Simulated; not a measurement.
**TlBr, thickness series**

Base system: TlBr in the CsCl type structure (space group Pm-3m, No. 221).

```xyz
2
Lattice="3.9145 0.0000 0.0000 0.0000 3.9145 0.0000 0.0000 0.0000 3.9145" Properties=species:S:1:pos:R:3 pbc="T T T"
Tl     0.0000     0.0000     0.0000
Br     1.9573     1.9573     1.9573
```

Cartesian axes are those of the cell as printed.

Free-standing slabs (2 atom(s) a layer) normal to [110] with 15 Å of vacuum; in-plane cell held at bulk.

Level of theory: PBEsol (PAW; 420 eV plane waves; scalar-relativistic without spin-orbit coupling), earlier PAW set.

| case | gap character | band gap | smallest direct gap |
|---|---|---|---|
| base | – | 1.59 eV | 1.59 eV |
| 1 layer | indirect, Y → X | 1.38 eV | 2.09 eV |
| 2 layers | indirect, X → Y | 2.50 eV | 2.63 eV |
| 3 layers | indirect, Y → X | 1.71 eV | 1.86 eV |
| 4 layers | indirect, X → Y | 2.02 eV | 2.06 eV |
| 5 layers | indirect, Y → X | 1.75 eV | 1.78 eV |
| 6 layers | direct at Y | 1.85 eV | – |
| 7 layers | indirect, Y → X | 1.71 eV | 1.73 eV |

The single layer is flat, held so by its symmetry, and its gap lies below those of all the thicker slabs.

With Tl present, leaving out spin-orbit coupling can change the band edges. Stability against distortions was not tested. k-point labels follow each cell's own Brillouin zone.
